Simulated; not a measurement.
Rock-salt LaSe, treated with RPBE (PAW).

Numerical settings: plane-wave cutoff 520 eV, scalar-relativistic PAW data made under PBE.

Cell (relaxed at this level):

```xyz
2
Lattice="0.0000 3.0797 3.0797 3.0797 0.0000 3.0797 3.0797 3.0797 0.0000" Properties=species:S:1:pos:R:3 pbc="T T T"
La     0.0000     0.0000     0.0000
Se     3.0797     3.0797     3.0797
```

Predict the bulk modulus and pressure derivative B′ of the bulk modulus.


- bulk modulus: 62.6 GPa
- pressure derivative B′ of the bulk modulus: 4.6

Note: the volume lies 6 % above that of the published cell.

Spin–orbit coupling is not included.

Static lattice: no zero-point or thermal effects.

Cost on a shared machine: about 2.1 core-minutes (a rough figure).
